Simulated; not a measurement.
```xyz
32
Lattice="-5.8693 5.8752 5.8785 5.8675 -5.8701 5.8715 5.8779 5.8787 -5.8734" Properties=species:S:1:pos:R:3 pbc="T T T"
Ga     5.9172     2.8889    -3.1628
Ga     6.0656    -0.0476    -0.0538
Ga     6.0291    -2.9195     2.9518
Ga     2.9871     5.8756    -2.9454
Ga    -0.0079    -0.1664     0.0109
Ga     2.9588     3.1090    -0.0026
Ga     3.1051     0.1301     3.0757
Ga     5.8044     2.9073     2.9581
Ga     2.8656    -3.0249     5.9683
Ga     0.0425     6.0222    -0.0803
Ga     0.0211     2.9901     3.1593
Ga     2.7787     5.8143     2.8519
Ga    -0.1054     0.0780     5.9693
Ga     2.9596     2.9481     5.7933
Ga    -3.1020     5.8669     2.9507
Ga    -3.0399     2.8260     5.8541
Sb     1.4338    -1.4469     4.4051
As     7.3220     1.4286     1.5307
As     1.5078     4.5015    -1.4778
As    -1.5062     1.4669     4.4428
Sb     1.4761     1.4992     1.5095
As     4.3778     4.4404     1.5161
P      4.4525     1.5590     4.4402
As    -4.4585     4.3149     4.3970
Sb    -1.4467     4.4429     1.4930
P      1.4531     7.3075     1.3891
P      1.5289     4.3945     4.4105
Sb     4.3838    -4.4666     4.3655
As     1.4761     1.5050     7.2992
As     4.3704     4.3608    -4.4444
Sb     4.4275     1.4805    -1.5009
Sb     4.4342    -1.4805     1.4451
```

The mixing enthalpy is taken against the end members in the zinc blende type, relaxed in the same cell and mesh.

These are PBE (plane waves to 420 eV, PAW) values and carry that method's errors. Scalar-relativistic, without spin–orbit coupling; with elements this heavy it can move edges by tenths of an eV. Its k-point mesh 3×3×3, Fermi–Dirac width 0.01 eV.

Question: Give the composition and order of this alloy cell, and its volume, bond lengths, mixing enthalpy and gap.

Answer: A 32-atom cell of Ga(P,As,Sb) started in the zinc blende structure, site fractions P 0.188, As 0.438, Sb 0.375, short-range order -0.02 among the nearest mixed sites of the first mixed sublattice (0 is random, a negative value favours unlike neighbours), space group P1 at the end.
The volume per atom comes out as 25.35 Å³, the As–Ga bonds (within 1.22 times the sum of covalent radii) is 2.507 Å on average, from 2.467 to 2.559 (28) and the Ga–Sb bonds (within 1.22 times the sum of covalent radii) is 2.654 Å on average, from 2.624 to 2.687 (24). The Ga–P bonds (within 1.22 times the sum of covalent radii) is 2.429 Å on average, from 2.391 to 2.475 (12) and the mixing enthalpy per site of the mixed sublattice is 59 meV. The departure of the mean lattice parameter from Vegard's line is under 0.15 %, inside the noise of the relaxations and the PBE gap over the mesh and listed points off it comes out as 0.06 eV.
